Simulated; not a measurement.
Convergence series on TiO2 (I4_1/amd, 6 atoms in the cell)

```
TiO2
1.0
   -1.85439     1.85439     4.71376
    1.85439    -1.85439     4.71376
    1.85439     1.85439    -4.71376
Ti O
2 4
Direct
  0.00000   0.00000   0.00000
  0.75000   0.25000   0.50000
  0.95715   0.45715   0.50000
  0.20715   0.20715   0.00000
  0.79285   0.79285   0.00000
  0.54285   0.04285   0.50000
```

Level of theory: HSE06, PAW files made with PBE (plane waves).

The starting cell comes from a database of computed structures (which also holds hypothetical and non-ambient phases and stackings), without a prior relaxation at this level. Its lattice was rescaled by a random factor within 2.5 % of one. In the base run, with a pressure of about 11 GPa the cell is away from its equilibrium volume at this level. The program's pressure includes its estimate of the finite-basis (Pulay) stress. The shifted mesh does not hold Γ, so a gap read on it misses any band edge there.

Held fixed: basis.ecutwfc = 420 eV; kpoints.mp_grid.shift = 0.5 0.5 0.5; hamiltonian.xc = hse06; hamiltonian.pseudopotentials = {kind: paw} (the program's default PAW files); scf.occupations.method = fixed.

ΔF is the free energy per atom less that of the last row (6 6 6).

The series runs over kpoints.mp_grid.grid = 2 2 2; 3 3 3; 4 4 4; 5 5 5; 6 6 6.

**Question.** From which setting on does the pressure stay within 0.2 GPa of the last one?

**Answer.** From kpoints.mp_grid.grid = 3 3 3 on; the one before it is off by 1.7 GPa. The value it settles on is 11.0 GPa at this level of theory and with the other settings as held.

```
kpoints.mp_grid.grid  ΔF (meV/atom)  pressure (GPa)  largest force (eV/Å)  gap on the mesh (eV)  k-points  iterations
--------------------  -------------  --------------  --------------------  --------------------  --------  ----------
2 2 2                         -35.6            9.36                 0.035                 4.281         3          18
3 3 3                          -2.8           10.87                 0.242                 3.969         6          19
4 4 4                          0.76           11.04                 0.167                 3.955        11          23
5 5 5                          0.12           11.03                 0.159                 3.908        18          19
6 6 6                          0.00           11.03                 0.162                 3.906        28          22
```

Gaps are taken between levels on the mesh.

Keys are those of the program.
